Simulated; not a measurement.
A run: CsCl with a change (tensor shear ε_xz = +2.16 %); PBE, PAW, 420 eV (spin-orbit coupling left out).

Input:

Input:
```yaml
crystal:
  lattice:
    - [4.2052664521, 0, 0.0908337554]
    - [0, 4.2052664521, 0]
    - [0.0908337554, 0, 4.2052664521]
  atoms:
    - { symbol: Cs, position: [0, 0, 0] }
    - { symbol: Cl, position: [0.5, 0.5, 0.5] }
basis: { ecutwfc: 420, ecutrho_ratio: 4, xc_grid: 2, fft_grid_basis: typed }
kpoints: { mp_grid: { grid: [8, 8, 8] } }
hamiltonian:
  xc: pbe
  dispersion: none
  pseudopotentials: { kind: paw }
scf: { occupations: { method: fermi_dirac, width: 0.05 }, convergence: { dr2_threshold: 0.0000000002 } }
relax: { f_tol: 0.005, max_steps: 50 }
output: { forces: true, stress: true }
checkpoint: { write: state.ck, write_every: 1000 }
```

Output (explanatory and most iteration lines left out):

```
Relaxation: its limit of steps is 50 (relax.max_steps)
Pseudopotential: Cs, paw, valence charge 9
Pseudopotential: Cl, paw, valence charge 7
Crystal: 2 atoms, lattice volume = 74.332 Å³
Basis set: ecut = 420 eV, 1421 PW (Γ), exchange–correlation on 60×60×60 points (8 copies of the dense FFT grid, shifted against one another)
Bands: 12, of which v1, the nominal top of the filled ones, is band 8 counted from 1 (7 counted from 0)
Symmetry: 8 space group operations
Space group: Cmmm (ITA 65), of the structure as read, at distance tolerance 4.2e-5 Å
k-points: 105 of 512
Functional: x = pbe(κ = 0.804, μ = 0.2195149727645171), c = pbe(β = 0.06672455060314922)
SCF iter   1: F=—  HF=-6754.131390 eV  |F-HF|=—  |Δ(HF+E_count)|=         —  Δρ=2.75e-4  dr2=7.04e-5  ethr=1.77e-3  ⟨swp⟩=8.3  Hψ=9016  notcnv=0
SCF iter   2: F=—  HF=-6754.131824 eV  |F-HF|=—  |Δ(HF+E_count)|=   4.35e-4  Δρ=1.50e-4  dr2=1.83e-5  ethr=4.40e-7  ⟨swp⟩=3.1  Hψ=3311  notcnv=0
SCF 1 converged in 6 iterations: F = -6754.131900 eV  dr2 = 6.26e-11
relax step   1: F+E_penalty+E_count = -6754.13189978 eV  Δ(F+E_penalty+E_count) = +0.000e0 eV  max|allowed force component| = 3.155e-30 eV/Å  Δτ_max = 0.0000 Å  (6 SCF iters, accepted)
SCF converged after 6 iterations
Free energy (F): -6754.131900 eV
Internal energy: -6754.131900 eV  (E = F + TS)
E sigma→0 (E₀):  -6754.131900 eV
Fermi energy:    5.133623 eV
--- Forces (eV/Å), atoms counted from 1 ---
  atom   1  Cs     0.00000000     0.00000000    -0.00000000
  atom   2  Cl     0.00000000     0.00000000     0.00000000
--- Stress (GPa, compression-positive) ---
        0.051744       0.000000      -0.212995
        0.000000       0.056100       0.000000
       -0.212995       0.000000       0.051744
  P = ⅓ Tr σ = 0.0532 GPa (0.532 kbar)
--- Relaxed structure (1 steps of the walk, 1 accepted, 0 SCFs on fresh bases) ---
  atoms:
    - { symbol: Cs, position: [0.0, 0.0, 0.0] }
    - { symbol: Cl, position: [0.5, 0.5, 0.5] }
```

The cells carry an imposed strain or load. Stability against distortions was not tested. The cell was made from CsCl in the CsCl type structure (space group Pm-3m, No. 221) by this change: tensor shear ε_xz = +2.16 %.
